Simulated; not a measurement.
## Point defect Ag interstitial in orthorhombic CsPbBr3

Level of theory: PBE, PAW (plane waves to 420 eV). Cell: 80 sites, 2×1×2 repeats of a cell of 20 atoms; final energies on a 1×2×1 shifted mesh. Site at the start: void with 3Br1Pb nearest. Finite-size correction: monopole term and site-potential alignment. Dielectric constants: PBE linear response of the host. Host gap at this level: 2.13 eV. Finite-size and sampling errors can reach tenths of an eV here.  Spin–orbit coupling is left out, which matters for these heavy elements. Each state is the lowest found from its start.

The name describes the start; the neighbours show where the atoms ended.

Charges with a result: +1, 0. Others weren't obtained, and one of them could lie lower, also by skipping a charge.

| charge | moment (μB) | point group | largest move off a lattice site (Å) | neighbours of the last Ag atom of the defect at the end (Å) | image correction with alignment (eV) |
|---|---|---|---|---|---|
| +1 | not spin-polarised | C1 | 0.58 | Br 2.68, Br 2.74, Br 2.76, Br 2.77, Pb 3.37 | 0.15 |
| 0* | 1.0 | C1 | 0.60 | Br 2.68, Br 2.74, Br 2.76, Br 2.77, Pb 3.35 | – |

* At this level the carrier isn't localised at the defect: at charge 0 electrons occupy the conduction band. Such a state is shallow or no state of the defect, and this cell gives it no level.

Point groups are those of the whole cell at tolerances of 0.03 and 0.1 Å ("near" where only the looser one holds); none is given for unsettled states.

No other site or start that was run ended lower by more than 0.1 eV.

Flagged in the runs: a host whose relaxation on this sampling wasn't shown to rest.
